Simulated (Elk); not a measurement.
Elk run on HgTe (F-43m, 2 atoms in the cell): self-consistent single point.

Method: LDA (PW92), all-electron FP-LAPW, Elk's shipped species files, APW+lo basis with extra local orbitals (Elk).

```
CELL_PARAMETERS angstrom
      0.00000     3.34526     3.34526
      3.34526     0.00000     3.34526
      3.34526     3.34526     0.00000
ATOMIC_POSITIONS crystal
  Hg 0.00000 0.00000 0.00000
  Te 0.25000 0.25000 0.25000
```

Reference input (self-consistent single point, DFT, PBE, all-electron FP-LAPW, Elk's shipped species files, APW+lo basis with extra local orbitals): xctype = 20; rgkmax = 7.5; stype = 0; swidth = 0.00734986 Ha; ngridk = 7 7 7; gmaxvr = 16 1/bohr; nxlo = 2; lorbcnd = true; rmtscf = 0.95; lmaxi = 3. This run's input differs from it in these lines:

```diff
@@ -4,3 +4,3 @@
 xctype
-  20
+  3
```

Log, with long lists cut:

```
│ Self-consistent loop started │
│ Loop number : 1 │
 total energy                :     -26441.4572972
│ Loop number : 2 │
 total energy                :     -26441.7036057
RMS change in Kohn-Sham potential (target) :   0.1018855212     (  0.1000000000E-05)
Absolute change in total energy (target)   :   0.2463085353     (  0.1000000000E-03)
│ Loop number : 3 │
 total energy                :     -26442.5267332
RMS change in Kohn-Sham potential (target) :   0.8734353673E-01 (  0.1000000000E-05)
Absolute change in total energy (target)   :   0.8847046535     (  0.1000000000E-03)
│ Loop number : 4 │
   [... lines left out ...]
Absolute change in total energy (target)   :   0.6498283947E-03 (  0.1000000000E-03)
│ Loop number : 13 │
 total energy                :     -26442.3629698
RMS change in Kohn-Sham potential (target) :   0.2136906115E-06 (  0.1000000000E-05)
Absolute change in total energy (target)   :   0.2102369799E-03 (  0.1000000000E-03)
│ Loop number : 14 │
 total energy                :     -26442.3629979
RMS change in Kohn-Sham potential (target) :   0.2499754053E-07 (  0.1000000000E-05)
Absolute change in total energy (target)   :   0.8073870049E-04 (  0.1000000000E-03)
Convergence targets achieved

│ Loop number : 15 │

Energies :
 Fermi                       :     0.106142975543
 total energy                :     -26442.3629966

Density of states at Fermi energy :    2.080701735
 (states/Hartree/unit cell)

Estimated indirect band gap :   0.1930226372E-01
 from k-point      1 to k-point      2
Estimated direct band gap   :   0.2586572884E-01
 at k-point      2

Charges :
 core                        :    98.00000000
 valence                     :    34.00000000
 interstitial                :    3.892967002
 muffin-tins (core leakage)
  species :    1 (Hg)
   atom    1                 :    78.58263656     (  0.1563330770E-03)
  species :    2 (Te)
   atom    1                 :    49.52439644     (  0.8388060220E-03)
 total in muffin-tins        :    128.1070330
 total calculated charge     :    131.9973198
 total charge                :    132.0000000
 error                       :   0.2680240681E-02

│ Self-consistent loop stopped │
```

The run converged in 15 iterations. The count includes the last loop, which Elk runs after its targets are met. 

The starting cell comes from a database of computed structures (which also holds hypothetical and non-ambient phases and stackings), without a prior relaxation at this level. Its lattice was rescaled by a random factor within 2.5 % of one. Spin-orbit coupling is off. Values depend on the basis (sphere radii, cutoffs, local orbitals), which need not be converged. The run gives no clean gap (levels at the Fermi energy touch, overlap or are partly filled at this smearing), which alone does not show that the compound is a metal. The log's line on a gap gives a spacing of levels on this mesh, which the program prints for metals too.

Cost on one core of a shared machine: roughly 20 s.
